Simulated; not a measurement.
## Amorphous Si24C40

Preparation: random packing, a CHGNet melt and quench, and a DFT relaxation. It is the lowest in DFT energy of 2 quenches. It is a model cell: composition and starting density were chosen by hand, and all elements were melted together. No dispersion term was used. It was annealed in between by ab initio MD, 81 steps of 1.5 fs from 1925 K.

Level of theory: PBE, scalar-relativistic without spin-orbit coupling (plane waves to 420 eV, PAW). Geometry, pressure, stress and energy are those of the PBE run. Its sampling: a 2×2×2 Γ-centred mesh; Fermi-Dirac width 0.05 eV; no spin polarisation. The levels at the Fermi energy are partly filled. A closed spacing in one fast-quenched cell at PBE doesn't show the material to be a metal.

```yaml
number_of_atoms_in_the_cell: 64
Density (volume relaxed, without dispersion): 2.71 g/cm³
volume_per_atom: 11.07 Å³
Pressure on a 2×2×2 Γ-centred mesh: 0.08 GPa
Largest force and stress component on that mesh (the relaxation ran on one k-point at (1/4, 1/4, 1/4)): 0.25 eV/Å and 1.9 GPa
Energy relative to 6H silicon carbide + graphite (lowest mix at this level among the phases computed, not always the ambient ones): 0.755 eV/atom
Gap on a 2×2×2 Γ-centred mesh (PBE): within the smearing (under twice its width)
```

Bonds are counted up to Si-Si 2.66 Å, Si-C 2.22 Å, C-C 1.76 Å.

* **Mean coordination of Si**: 4.38 (15 with 4, 9 with 5)
* **Mean coordination of C**: 3.52 (19 with 3, 21 with 4)
* **Mean Si-C bond**: 1.931 Å (spread 0.079 Å, 79 counted)
* **Mean C-C bond**: 1.475 Å (spread 0.062 Å, 31 counted)

Its density started from a set value of 2.76 g/cm³. The simulated quench (nominally 860 K/ps over its main leg) is rapid and tends to freeze in more defects than a deposited or slowly cooled glass has. One small periodic cell is one sample of the glass; other quenches scatter about these values. The volume was free in the relaxation, at fixed shape. Stress components on the final sampling reach 1.9 GPa. On a 2×2×2 Γ-centred mesh force components of up to 0.25 eV/Å stay, since the relaxation ran on one k-point at (1/4, 1/4, 1/4).
